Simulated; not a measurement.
The parent structure is MoSi2 (space group P6_222, No. 180; a cell from a computed database, its experimental status unchecked).

```yaml
crystal:
  lattice:
    - [4.61336, 0.00000, 0.00000]
    - [-2.30668, 3.99529, 0.00000]
    - [0.00000, 0.00000, 6.60940]
  atoms:
    - { symbol: Si, position: [0.16397, 0.83603, 0.83333] }
    - { symbol: Si, position: [0.32795, 0.16397, 0.16667] }
    - { symbol: Si, position: [0.16397, 0.32795, 0.50000] }
    - { symbol: Si, position: [0.83603, 0.16397, 0.83333] }
    - { symbol: Si, position: [0.67205, 0.83603, 0.16667] }
    - { symbol: Si, position: [0.83603, 0.67205, 0.50000] }
    - { symbol: Mo, position: [0.50000, 0.00000, 0.50000] }
    - { symbol: Mo, position: [0.50000, 0.50000, 0.83333] }
    - { symbol: Mo, position: [0.00000, 0.50000, 0.16667] }
```

Cartesian axes are those of the cell as printed.

The values are results of PBE (plane waves to 420 eV, PAW, no spin-orbit coupling), earlier PAW set, not measurements.

Base values:

| Quantity | Value |
|---|---|
| Smallest direct gap | 0.52 eV |

Now apply this change: tensor shear ε_xy = −0.40 % (engineering shear γ = -0.0080), atoms relaxed at fixed cell.

Q: Estimate the effect on the energy relative to the base.

A: The energy goes up by 0.4 meV/atom.

Q: How does this affect the stress?

A: The stress (xx, yy, zz, yz, xz, xy; compression positive) is (0.03, 0.01, 0.00, 0.00, 0.00, 1.33) GPa.

Q: Predict the new smallest direct gap.

A: The smallest direct gap shrinks by 0.02 eV to 0.50 eV.

The cells carry an imposed strain or load. Stability against distortions was not tested. A zero or small gap of MoSi2 can be the functional's error rather than a property of the material.

The program is an electronic-structure code.
